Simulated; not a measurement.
Cost and result by functional for the surface energy of the (100) surface of fcc Ca in its 1x1 cell, outermost plane spacing 2.77 Å in the ideal cut, in the program (plane waves, PAW). Single points on the PBE structure, on one kind of machine; costs are rough ratios of the slab run's core time (references not counted) to the cheapest single point. r2SCAN's cost holds its higher cutoff (500 against 420 eV). Differences are taken against r2SCAN for comparison alone: no measured value is at hand, so the table doesn't rank accuracy.

Set-up: 5 atoms, 11.1 Å thick at the start; mesh 10x10x1; 0.1 eV smearing; dipole correction on; all atoms relaxed; symmetry of the start imposed; no spin, no spin-orbit, no U. These notes are the PBE run's.

```json
[
 {"functional": "PBEsol", "relative cost": "1", "surface energy (J/m²)": "0.50", "less r2SCAN (J/m²)": "0.01"},
 {"functional": "LDA", "relative cost": "1", "surface energy (J/m²)": "0.51", "less r2SCAN (J/m²)": "0.02"},
 {"functional": "RPBE", "relative cost": "1", "surface energy (J/m²)": "0.41", "less r2SCAN (J/m²)": "-0.08"},
 {"functional": "r2SCAN", "relative cost": "2", "surface energy (J/m²)": "0.49", "less r2SCAN (J/m²)": "0.00"},
 {"functional": "PBE (the relaxed run's value)", "relative cost": "–", "surface energy (J/m²)": "0.46", "less r2SCAN (J/m²)": "-0.03"}
]
```

The values span 0.10 J/m², while the single points' costs differ by a factor of roughly 2. Differences are of unrounded values.

The program is a first-principles code.
